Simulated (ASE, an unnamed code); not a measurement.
One thermal frame of ZnCu, cell Zn27Cu27, brought to this temperature after a much hotter stage, at a temperature that wasn't checked against the liquidus, so perhaps supercooled [in the CHGNet run: it was liquid; mean temperature 1213 K (target 1260 K); density 6.95 g/cm³, volume +20 % from the start crystal's], 1260 K, computed in the unnamed code (plane waves, PAW) at several levels on the same positions and k-sampling (one point, (1/4, 1/4, 1/4)); no spin polarisation or spin-orbit coupling.

The frame comes from MD with CHGNet (ASE). The base level is PBE (cutoff 420 eV), whose static pressure on this k-sampling is -0.1 GPa. On the run's last frame a denser k-mesh moved the forces by 0.069 eV/Å rms, the static pressure by 0.14 GPa and the free energy by 6 meV/atom, which is about how far such values are converged. That check is the base level's. Differences between levels on one k-sampling err less than the absolute values. Cutoffs of the other levels: 500 eV for r2SCAN, the files' default (420 eV for most) otherwise. Volume per atom 15.40 Å³.

| level | static pressure less the base's (GPa) | rms force change from the base (eV/Å) | cost |
|---|---|---|---|
| PBE | 0 | 0 | (base) |
| r2SCAN | -4.2 | 0.07 | about 5 core-minutes (a rough figure) |
| PBEsol | -5.3 | 0.08 | roughly 110 core-seconds |
| LDA | -9.0 | 0.17 | very roughly 110 core-seconds |

The unnamed code is a first-principles code.
